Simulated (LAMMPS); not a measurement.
Consider a symmetric tilt boundary about [1-10] in FeAl (CsCl type), boundary plane (111) of one grain on (-1-11) of the other (0 K).

Level of theory: classical force field (static), pair style meam, file AlSiMgCuFe.meam (LAMMPS).

Starting crystal:

```cif
data_AlFe
_chemical_formula_sum 'Al1 Fe1'
_space_group_name_H-M_alt 'Pm-3m'
_space_group_IT_number 221
_space_group_name_Hall '-P 4 2 3'
_cell_length_a 2.95316
_cell_length_b 2.95316
_cell_length_c 2.95316
_cell_angle_alpha 90.000
_cell_angle_beta 90.000
_cell_angle_gamma 90.000
loop_
_atom_site_label
_atom_site_type_symbol
_atom_site_symmetry_multiplicity
_atom_site_Wyckoff_symbol
_atom_site_fract_x
_atom_site_fract_y
_atom_site_fract_z
_atom_site_occupancy
Al1 Al 1 b 0.50000 0.50000 0.50000 1
Fe1 Fe 1 a 0.00000 0.00000 0.00000 1
```

Task: Estimate the excess volume, the largest excess energy of an atom, the boundary energy (lowest found) for this model.

Result: excess volume: 0.54 Å; largest excess energy of an atom: 0.41 eV; boundary energy (lowest found): 1.92 J/m².
